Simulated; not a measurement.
Starting geometry of a relaxation of a model of amorphous Ge$_{19}$Se$_{38}$Cu, as a machine-learned potential (CHGNet) left it. It is a model cell: composition and starting density were chosen by hand, and all elements were melted together.

```
CuGe19Se38
1.0
   11.99430     0.00000     0.00000
    0.00000    11.99430     0.00000
    0.00000     0.00000    11.99430
Ge Se Cu
19 38 1
Direct
  0.83938   0.44412   0.37831
  0.95799   0.97179   0.52414
  0.77859   0.78376   0.90639
  0.52255   0.90611   0.30920
  0.40892   0.31976   0.25001
  0.69103   0.37980   0.64527
  0.07489   0.63832   0.31332
  0.49445   0.61563   0.84111
  0.69888   0.89717   0.12516
  0.83508   0.31810   0.84895
  0.20073   0.03664   0.74188
  0.31666   0.40245   0.73398
  0.52910   0.91480   0.78577
  0.23834   0.62561   0.62941
  0.31006   0.11077   0.15800
  0.72397   0.33385   0.17781
  0.00354   0.79683   0.72291
  0.57604   0.10883   0.63808
  0.37144   0.61813   0.32315
  0.21408   0.94903   0.09119
  0.51261   0.97439   0.10909
  0.44625   0.95543   0.60441
  0.69443   0.81693   0.72786
  0.93651   0.66930   0.86032
  0.22949   0.71658   0.43712
  0.53997   0.37744   0.11050
  0.56769   0.10515   0.83951
  0.15302   0.98262   0.42566
  0.83928   0.24223   0.66421
  0.93562   0.76387   0.53931
  0.98400   0.99900   0.73802
  0.18846   0.22032   0.62316
  0.31999   0.66290   0.13416
  0.95957   0.79339   0.28138
  0.51733   0.29683   0.59119
  0.54369   0.70554   0.35809
  0.42225   0.79891   0.90519
  0.35975   0.48278   0.91486
  0.12403   0.48201   0.70067
  0.14188   0.57906   0.13161
  0.66312   0.70927   0.05407
  0.85447   0.94246   0.00602
  0.41734   0.12887   0.33043
  0.68875   0.45280   0.83829
  0.03309   0.47409   0.41869
  0.81740   0.51031   0.18885
  0.43431   0.58487   0.63870
  0.80347   0.20496   0.03921
  0.76488   0.25644   0.35829
  0.97994   0.31109   0.97655
  0.23638   0.29394   0.14516
  0.34831   0.43619   0.40115
  0.21506   0.10350   0.93005
  0.73492   0.53163   0.52734
  0.72217   0.94309   0.31993
  0.08507   0.16648   0.46169
  0.20629   0.78834   0.74312
  0.09478   0.92968   0.24410
```

Computed with PBE-D3(BJ), scalar-relativistic without spin-orbit coupling, PAW (unnamed code default set, large-core Se) (plane waves to 420 eV). Sampling: one k-point at (1/4, 1/4, 1/4); Fermi-Dirac width 0.05 eV; collinear spin, started from a total moment of 1 μB (the moments died out). One k-point is coarse where levels lie close to the Fermi energy, as here: forces can move by some tenths of an eV/Å on a denser mesh. The cell may change its volume and shape.

Neighbours within Ge-Ge 2.85 Å, Ge-Se 2.90 Å, Ge-Cu 3.02 Å, Se-Se 2.76 Å, Se-Cu 3.02 Å, Cu-Cu 3.17 Å count as bonded.

What does the relaxation do?

The energy falls by 95 meV/atom in 47 steps, and the largest force component goes from 1.06 to 0.015 eV/Å. Self-consistency was reached. The volume changes by -7.3 %, to 1599.6 Å³ (the energy change holds a step of up to some meV/atom where a fresh plane-wave basis is taken at the new cell). Stress components of up to 0.0 GPa stay. Mean coordination at one set of cut-offs (metal atoms count anions alone where O, N, F or Cl are present): Ge 3.68 to 3.74, Se 2.18 to 2.18, Cu 3.00 to 4.00.

How do the atoms move (Å, apart from the cell's own change and a common shift)?


```csv
atom,dx,dy,dz
Se50,1.28,1.51,-1.28
Se26,0.71,-1.64,-0.27
Se48,1.47,0.68,0.50
Se51,0.73,-0.38,-1.18
Se53,-1.18,0.23,-0.08
Se39,-0.88,-0.31,-0.67
Ge10,0.84,0.49,0.52
Se47,-0.70,-0.82,-0.21
Ge12,0.64,-0.60,0.59
Se42,-0.73,0.74,0.05
Ge4,-0.59,0.18,0.77
Se46,-0.95,0.02,0.24
Se44,0.58,0.25,0.66
Se38,0.87,0.04,0.24
Se52,0.74,0.03,-0.46
Se21,-0.75,-0.36,-0.18
Se20,-0.68,0.50,-0.08
Se55,-0.59,0.46,0.36
Se24,-0.07,0.55,0.61
Ge9,-0.57,0.53,0.24
Ge18,0.75,0.05,0.29
Ge8,0.26,-0.13,-0.72
Se34,-0.23,-0.35,-0.61
Ge5,0.30,-0.10,-0.65
Se36,-0.04,0.22,0.69
Se40,0.66,-0.19,-0.17
Ge6,0.30,0.15,0.62
Ge2,-0.24,-0.36,-0.55
Se22,0.08,0.68,-0.16
Se37,-0.13,-0.37,-0.57
Ge14,-0.57,-0.38,-0.10
Se57,-0.32,-0.55,0.14
Se35,0.38,0.12,0.51
Se29,0.30,0.14,0.55
Se43,-0.42,0.47,0.09
Se41,-0.12,0.49,0.35
Se45,-0.12,-0.27,-0.53
Se27,-0.47,-0.30,0.21
Ge3,-0.16,0.49,0.23
Se54,0.17,0.20,0.49
Se33,0.08,0.51,0.03
Cu58,-0.35,-0.30,0.12
Se49,0.24,0.04,0.40
Se31,-0.21,-0.25,-0.30
Ge7,-0.02,-0.16,-0.40
Ge16,0.37,-0.19,0.08
Ge11,-0.25,-0.34,0.02
Se30,-0.08,-0.32,-0.24
Se32,-0.17,-0.30,0.16
Se25,-0.27,-0.23,-0.12
Ge1,-0.21,0.11,0.22
Ge19,0.25,0.20,0.06
Ge17,-0.23,-0.22,-0.04
Se28,0.12,-0.28,0.05
Ge13,-0.14,-0.10,-0.24
Se56,0.14,-0.22,-0.12
Ge15,0.11,-0.23,-0.07
Se23,0.07,0.16,-0.09
```
